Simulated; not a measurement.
An unnamed-code run: La with a change (La → Li); r2SCAN (unnamed code), no SOC.

Input:

Unnamed-code input:
```yaml
crystal:
  lattice:
    - [3.1023824898, 0, 0]
    - [-1.5511912449, 2.6867420484, 0]
    - [0, 0, 10.0683351619]
  atoms:
    - { symbol: Li, position: [0, 0, 0] }
    - { symbol: Li, position: [0, 0, 0.5] }
    - { symbol: Li, position: [0.3333333333, 0.6666666667, 0.25] }
    - { symbol: Li, position: [0.6666666667, 0.3333333333, 0.75] }
basis: { ecutwfc: 500, ecutrho_ratio: 4, xc_grid: 4, fft_grid_basis: typed }
kpoints: { mp_grid: { grid: [17, 17, 5] } }
hamiltonian:
  xc: r2scan
  dispersion: none
  pseudopotentials: { kind: paw }
scf: { occupations: { method: fermi_dirac, width: 0.05 }, convergence: { dr2_threshold: 0.0000000004 } }
output: { forces: true, stress: true }
checkpoint: { write: state.ck, write_every: 1000 }
```

Output:

```
WARN dft: RAYON_NUM_THREADS=2 ignored (pool sized by the plan → 2); use --threads N
Pseudopotentials: kind: paw
Pseudopotential: Li, paw, valence charge 3
Functional definition: r2SCAN
Crystal: 4 atoms, lattice volume = 83.923 Å³
Basis set: ecut = 500 eV, 2137 PW (Γ), exchange–correlation on 96×96×300 points (64 copies of the dense FFT grid, shifted against one another)
Bands: 10, of which v1, the nominal top of the filled ones, is band 6 counted from 1 (5 counted from 0)
Symmetry: 24 space group operations
Space group: P63/mmc (ITA 194), of the structure as read, at distance tolerance 4.4e-5 Å
k-points: 99 of 1445
Initial density: superposition of atomic densities (neutral atoms: chi_scale 0, normalization atom), corrected by the library's trained network
Initial wavefunctions: pseudopotential atomic-orbital guess
Eigensolver: davidson
Functional: x = r2scan, c = r2scan; τ floored in thin density (d = 2e-4 eV/Å³)
SCF iter   1: F=—  HF=-820.547148 eV  |F-HF|=—  |Δ(HF+E_count)|=         —  Δρ=2.25e-3  dr2=1.29e-3  dr2_τ=1.27e-3  ethr=1.77e-3  ⟨swp⟩=4.2  Hψ=5432  notcnv=0
all-band conjugate gradients solve this SCF's bands
preconditioner: auto → none
SCF iter   2: F=—  HF=-820.546135 eV  |F-HF|=—  |Δ(HF+E_count)|=   1.01e-3  Δρ=1.17e-3  dr2=4.25e-4  dr2_τ=3.41e-5  ethr=1.07e-5  ⟨swp⟩=2.0  Hψ=2768  notcnv=0  defer=4
SCF iter   3: F=—  HF=-820.546310 eV  |F-HF|=—  |Δ(HF+E_count)|=   1.75e-4  Δρ=1.36e-4  dr2=1.12e-5  dr2_τ=1.43e-6  ethr=3.54e-6  ⟨swp⟩=2.0  Hψ=1589  notcnv=0  defer=4
SCF iter   4: F=—  HF=-820.546323 eV  |F-HF|=—  |Δ(HF+E_count)|=   1.31e-5  Δρ=2.37e-5  dr2=1.58e-6  dr2_τ=1.15e-8  ethr=9.36e-8  ⟨swp⟩=2.0  Hψ=1587  notcnv=0  defer=4
SCF iter   5: F=—  HF=-820.546323 eV  |F-HF|=—  |Δ(HF+E_count)|=   4.87e-7  Δρ=4.90e-6  dr2=2.38e-8  dr2_τ=1.54e-9  ethr=1.31e-8  ⟨swp⟩=1.8  Hψ=1124  notcnv=0  defer=4
SCF iter   6: F=—  HF=-820.546323 eV  |F-HF|=—  |Δ(HF+E_count)|=   1.77e-8  Δρ=9.22e-7  dr2=3.71e-10  dr2_τ=4.63e-11  ethr=3.33e-12  ⟨swp⟩=1.9  Hψ=3254  notcnv=0
SCF iter   7: F=-820.546323 eV  HF=-820.546323 eV  |F-HF|=6.25e-12  |Δ(HF+E_count)|=  2.99e-10  Δρ=6.97e-8  dr2=5.75e-12  dr2_τ=7.29e-14  ethr=3.09e-12  ⟨swp⟩=3.2  Hψ=2651  notcnv=0
SCF 1 converged in 7 iterations: F = -820.546323 eV  dr2 = 5.75e-12
SCF converged after 7 iterations
Free energy (F): -820.546323 eV
Harris-Foulkes:  -820.546323 eV  (|F-HF|=6.25e-12)
Internal energy: -820.531029 eV  (E = F + TS)
E sigma→0 (E₀):  -820.538676 eV
Entropy (-TS):   -0.015294 eV (-3.823 meV/atom)
Fermi energy:    0.956178 eV
--- Per-component energies (eV) ---
  E_band       = -379.577309
  E_kinetic    = 84.515388
  E_local      = -533.268032  (includes V_loc(G=0)·N_el)
  E_nonlocal   = -133.309021
  E_hartree    = 158.581133
  E_xc         = -38.359159
  E_vxc        = -54.653934  (∫ρ·V_xc dr)
  E_paw        = -87.268355  (= ΣΔE_a)
  E_vpaw       = -63.333925  (= ΣTr[D̂ρ^β])
  E_aug_tail   = -0.000402  (compensation charges beyond the density's cutoff)
  E_vtau       = 3.310364  (kinetic-family band-sum trace: ∫τ·v_τ [+ j·A + Jᵃ·Aᵃ] dr)
  E_ewald      = -271.422581
  E_smearing   = -0.015294  (= −TS)
  E_closure    = 0.000000  (closes the sum)
  Σ components = -820.546323   (vs F -820.546323, Δ=0.00e0)
  [band-id]    e_kinetic+e_local+e_nonlocal+2·e_hartree+e_vxc+e_vpaw+e_augmentation_tail+e_vtau = -379.577295   (vs E_band -379.577309, Δ=1.45e-5)
--- Forces (eV/Å), atoms counted from 1 ---
  atom   1  Li    -0.00000000    -0.00000000    -0.00000000
  atom   2  Li     0.00000000    -0.00000000     0.00000000
  atom   3  Li    -0.00000000     0.00000000     0.00000000
  atom   4  Li    -0.00000000    -0.00000000     0.00000000
  max |Σ_I F_I| component: 4.63e-18 eV/Å
--- Stress (GPa, compression-positive) ---
        0.002236       0.000000       0.000000
       -0.000000       0.002236       0.000000
        0.000000       0.000000      -0.001586
  P = ⅓ Tr σ = 0.0010 GPa (0.010 kbar)
  The stress holds the Pulay correction. Without it, at fixed plane waves, as pw.x and ABINIT print it: P = -0.0028 GPa
  The stress includes an estimate of the error left by incomplete SCF convergence (largest component -0.0000 GPa).
--- Band table ---
  band table: none
```

Swap products start from the parent's structure and symmetry; they can be hypothetical, and stability was not tested.
